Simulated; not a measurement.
This concerns the formation energy of TiH2 (I4/mmm) from the elements. Reaction: Ti (hcp) + H2 (gas) → TiH2 (I4/mmm). The sign is products less reactants. The value is per atom of the solid.

TiH2 (I4/mmm), 3 atoms in the cell; spin state with PBE: run without spin, k-point mesh 14×14×14 on the run's own vectors.
```yaml
crystal:
  lattice:
    - [1.59942, 1.59942, -2.10832]
    - [-1.59942, 1.59942, 2.10832]
    - [1.59942, -1.59942, 2.10832]
  atoms:
    - { symbol: Ti, position: [0.00000, 0.00000, 0.00000] }
    - { symbol: H, position: [0.50000, 0.25000, 0.75000] }
    - { symbol: H, position: [0.50000, 0.75000, 0.25000] }
```

Ti (hcp, P6₃/mmc), 2 atoms in the cell; spin state with PBE: run without spin, k-point mesh 24×24×14 on the run's own vectors. Conventional cell: a = b = 2.940 Å, c = 4.654 Å, α = β = 90.00°, γ = 120.00°.

An isolated H2 molecule (singlet) in a box of 11 × 11 × 13 Å.

Computed with an electronic-structure code (plane waves, PAW), the program's default PAW set, cutoff 500 eV. The structures are at rest with PBE; other levels are single points on them. Neutral cells; Fermi-Dirac smearing of at most 0.10 eV in the solids, energies taken to zero width. The lattices are those relaxed with PBE, so at other levels the solids can be strained. A dispersion term (D3(BJ), or D4 for r2SCAN) was computed beside these levels and is taken off wherever the name lacks it. Nuclei at rest; no vibrational terms.

**Question.** What is the computed value (r2SCAN)?

**Answer.** -0.55 eV/atom, for Ti (hcp) + H2 (gas) → TiH2 (I4/mmm).

The program is an electronic-structure code.
